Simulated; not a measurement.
A structure of Re-slab on hBN (a run towards one local minimum of the spacing) (the planes next to the gap being B/N below and Re above; layers strained to one cell) off equilibrium:

```yaml
crystal:
  lattice:
    - [7.52646, 0.00000, 0.00000]
    - [-3.76323, 6.51810, 0.00000]
    - [0.00000, 0.00000, 27.77500]
  atoms:
    - { symbol: B, position: [0.11111, 0.22222, 0.34203] }
    - { symbol: B, position: [0.11111, 0.55556, 0.34203] }
    - { symbol: B, position: [0.11111, 0.88889, 0.34203] }
    - { symbol: B, position: [0.44444, 0.22222, 0.34203] }
    - { symbol: B, position: [0.44444, 0.55556, 0.34203] }
    - { symbol: B, position: [0.44444, 0.88889, 0.34203] }
    - { symbol: B, position: [0.77778, 0.22222, 0.34203] }
    - { symbol: B, position: [0.77778, 0.55556, 0.34203] }
    - { symbol: B, position: [0.77778, 0.88889, 0.34203] }
    - { symbol: N, position: [0.22222, 0.11111, 0.34203] }
    - { symbol: N, position: [0.22222, 0.44444, 0.34203] }
    - { symbol: N, position: [0.22222, 0.77778, 0.34203] }
    - { symbol: N, position: [0.55556, 0.11111, 0.34203] }
    - { symbol: N, position: [0.55556, 0.44444, 0.34203] }
    - { symbol: N, position: [0.55556, 0.77778, 0.34203] }
    - { symbol: N, position: [0.88889, 0.11111, 0.34203] }
    - { symbol: N, position: [0.88889, 0.44444, 0.34203] }
    - { symbol: N, position: [0.88889, 0.77778, 0.34203] }
    - { symbol: Re, position: [0.14286, 0.71429, 0.41764] }
    - { symbol: Re, position: [0.00000, 0.00000, 0.41764] }
    - { symbol: Re, position: [0.28571, 0.42857, 0.41764] }
    - { symbol: Re, position: [0.57143, 0.85714, 0.41764] }
    - { symbol: Re, position: [0.42857, 0.14286, 0.41764] }
    - { symbol: Re, position: [0.71429, 0.57143, 0.41764] }
    - { symbol: Re, position: [0.85714, 0.28572, 0.41764] }
    - { symbol: Re, position: [0.19048, 0.95238, 0.49775] }
    - { symbol: Re, position: [0.04762, 0.23810, 0.49775] }
    - { symbol: Re, position: [0.33333, 0.66667, 0.49775] }
    - { symbol: Re, position: [0.61905, 0.09524, 0.49775] }
    - { symbol: Re, position: [0.47619, 0.38095, 0.49775] }
    - { symbol: Re, position: [0.76190, 0.80952, 0.49775] }
    - { symbol: Re, position: [0.90476, 0.52381, 0.49775] }
    - { symbol: Re, position: [0.14286, 0.71429, 0.57786] }
    - { symbol: Re, position: [0.00000, 0.00000, 0.57786] }
    - { symbol: Re, position: [0.28571, 0.42857, 0.57786] }
    - { symbol: Re, position: [0.57143, 0.85714, 0.57786] }
    - { symbol: Re, position: [0.42857, 0.14286, 0.57786] }
    - { symbol: Re, position: [0.71429, 0.57143, 0.57786] }
    - { symbol: Re, position: [0.85714, 0.28572, 0.57786] }
    - { symbol: Re, position: [0.19048, 0.95238, 0.65797] }
    - { symbol: Re, position: [0.04762, 0.23810, 0.65797] }
    - { symbol: Re, position: [0.33333, 0.66667, 0.65797] }
    - { symbol: Re, position: [0.61905, 0.09524, 0.65797] }
    - { symbol: Re, position: [0.47619, 0.38095, 0.65797] }
    - { symbol: Re, position: [0.76190, 0.80952, 0.65797] }
    - { symbol: Re, position: [0.90476, 0.52381, 0.65797] }
```

Method: PBE+D3(BJ) (plane waves to 420 eV, PAW). No spin–orbit coupling. Its k-point mesh 5×5×1, Fermi–Dirac width 0.05 eV. A dipole correction is on.

What forces act on the atoms (eV/Å, in the order given)?


```csv
atom,Fx,Fy,Fz
B1,0.047,0.045,0.994
B2,-0.073,0.021,0.955
B3,0.015,-0.063,0.994
B4,0.137,0.177,-0.553
B5,0.018,-0.074,0.955
B6,0.055,0.053,0.955
B7,-0.222,0.030,-0.553
B8,0.085,-0.207,-0.553
B9,-0.062,0.018,0.994
N10,-0.039,-0.313,-1.992
N11,0.951,-0.112,-2.244
N12,-0.573,-0.768,-2.244
N13,-1.280,0.121,-1.758
N14,0.745,1.048,-1.758
N15,-0.378,0.880,-2.244
N16,0.290,0.123,-1.992
N17,0.535,-1.169,-1.758
N18,-0.252,0.190,-1.992
Re19,0.376,1.025,3.893
Re20,0.000,0.000,2.883
Re21,-1.076,-0.187,3.893
Re22,0.700,-0.839,3.893
Re23,0.976,-0.256,3.754
Re24,-0.709,-0.717,3.754
Re25,-0.266,0.973,3.754
Re26,-0.157,-0.027,-1.544
Re27,0.101,-0.123,-1.544
Re28,0.000,0.000,-1.775
Re29,0.197,0.167,-1.474
Re30,0.046,-0.254,-1.474
Re31,0.055,0.149,-1.544
Re32,-0.243,0.087,-1.474
Re33,0.011,-0.024,1.593
Re34,0.000,0.000,1.393
Re35,0.015,0.022,1.593
Re36,-0.026,0.002,1.593
Re37,-0.159,0.058,1.559
Re38,0.130,0.108,1.559
Re39,0.029,-0.167,1.559
Re40,-0.010,0.006,-1.738
Re41,0.000,-0.012,-1.738
Re42,0.000,0.000,-1.685
Re43,0.002,-0.021,-1.717
Re44,-0.019,0.009,-1.717
Re45,0.010,0.006,-1.738
Re46,0.017,0.012,-1.717
```
